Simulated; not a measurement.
## S on the P site (broken-bond start) (zinc-blende InP host)

Computed with PBE, PAW (plane waves to 420 eV). A 2×2×2 supercell of 64 sites was used; the energies come from a 2×2×2 shifted sampling of its zone. Sites at the start: the P site; started 0.95 Å off site, one bond broken. Charged cells carry a point-charge image correction with potential alignment at far atoms. Dielectric constants: PBE linear response of the host. Host gap at this level: 0.44 eV. Finite-size and sampling errors can reach tenths of an eV here. The semilocal functional narrows the gap, so deep levels can fall outside it. Spin–orbit coupling is left out, which matters for these heavy elements. Each state is the lowest found from its start.

Formation energies E_f are given with the Fermi level at the valence-band maximum. Chemical conditions: In-rich (Δμ(P) = -0.49 eV, Δμ(S) = -1.04 eV, bounded by InS (Pnnm); only phases computed here count, gases as isolated molecules at 0 K); P-rich (Δμ(P) = 0.00 eV, Δμ(S) = -0.55 eV, bounded by InS (Pnnm); only phases computed here count, gases as isolated molecules at 0 K). Reference phases: P: black phosphorus, S: S8 molecule in a box.

Charges from +1 to −1 were run; one beyond them could lie lower near a band edge.

| charge | moment (μB) | largest move off a lattice site (Å) | image correction with alignment (eV) | E_f, In-rich (eV) | E_f, P-rich (eV) |
|---|---|---|---|---|---|
| +1 | not spin-polarised | 0.10 | 0.10 | -0.53 | -0.53 |
| 0* | quenched | 0.08 | – | – | – |
| −1* | not spin-polarised | 0.07 | – | – | – |

* At this level the carrier isn't localised at the defect: at charge 0 electrons occupy the conduction band; at charge −1 electrons occupy the conduction band. Such a state is shallow or no state of the defect, and this cell gives it no level.

Starting moments that weren't kept: charge 0 began with 1 μB and ended with 0.0.
